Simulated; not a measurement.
What uniaxial strain ε_zz = −2.00 % does to Mg2Sn

Consider Mg2Sn (space group Fm-3m, No. 225; a = 6.747 Å; relaxed with 0.1 eV smearing). Axes: x, y, z lie along the cube axes.

Now apply this change: the cell is compressed by 2.00 % along z with no lateral relaxation, atoms relaxed at fixed cell.

The values are results of PBEsol (PAW; 420 eV plane waves; scalar-relativistic without spin-orbit coupling), not measurements. k-mesh 15×15×15 (Γ-centred); smearing 0.1 eV (Fermi–Dirac).

The volume per atom shrinks by 0.512 Å³, from 25.60 Å³ to 25.08 Å³ and the space group changes from Fm-3m (No. 225) to I4/mmm (No. 139). The shortest interatomic distance falls by 0.0193 Å, from 2.922 Å to 2.902 Å and the energy increases by 2.5 meV/atom. The pressure (mean of the normal stresses, compression positive) goes from zero to 0.9 GPa and the band gap stays zero. The stress (xx, yy, zz, yz, xz, xy; compression positive) amounts to (0.6, 0.6, 1.6, 0.0, 0.0, 0.0) GPa.

Cost of the whole job for the changed cell (relaxation, final SCF and bands): very roughly 30 core-seconds.

No phonon test of stability was made.
